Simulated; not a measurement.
A computed series for InP: alloy series

The reference is InP in the zinc blende structure (space group F-43m, No. 216).

Space group F-43m (No. 216); a = b = c = 5.960 Å, α = β = γ = 90.00°

```csv
atom,site,symmetry,x,y,z
P,4c,-43m,0.2500,0.2500,0.2500
In,4a,-43m,0.0000,0.0000,0.0000
```
(The calculation used a cell of 2 atoms; values per cell refer to that cell.)

The other end (x = 1) is AlP in the zinc blende structure (space group F-43m, No. 216): 20.89 Å³/atom, gap 1.63 eV.

Al replaces a fraction x of In; each row is one arrangement (x, atoms in the cell, starting space group or random), fully relaxed.

Method: PBE (PAW, no spin-orbit coupling).

Notes on the quantities. deviation of the volume from the linear: Vegard-type) interpolation.

```tsv
case	density	deviation of the volume from the linear	mixing energy
base	4.58 g/cm³	–	–
x(Al) = 0.25, 8 atoms, P-4m2	4.13 g/cm³	-0.6 %	+14 meV/atom
x(Al) = 0.25, 8 atoms, I-42m	4.13 g/cm³	-0.8 %	+5 meV/atom
x(Al) = 0.25, 8 atoms, Cm	4.13 g/cm³	-0.6 %	+13 meV/atom
x(Al) = 0.5, 8 atoms, I-42d	3.61 g/cm³	[?]	+2 meV/atom
x(Al) = 0.5, 4 atoms, R3m	3.60 g/cm³	[?]	[?]
x(Al) = 0.75, 8 atoms, Amm2	3.00 g/cm³	-0.6 %	[?]
x(Al) = 0.75, 8 atoms, P-4m2	3.00 g/cm³	-0.6 %	+14 meV/atom
```

**Question.** What belongs in the blanks?

**Answer.** 
- x(Al) = 0.5, 8 atoms, I-42d, deviation of the volume from the linear: -1.1 %
- x(Al) = 0.5, 4 atoms, R3m, deviation of the volume from the linear: -0.7 %
- x(Al) = 0.5, 4 atoms, R3m, mixing energy: +30 meV/atom
- x(Al) = 0.75, 8 atoms, Amm2, mixing energy: +19 meV/atom

These are small ordered cells, not random alloys; other orderings at the same x differ. No phonon test of stability was made.
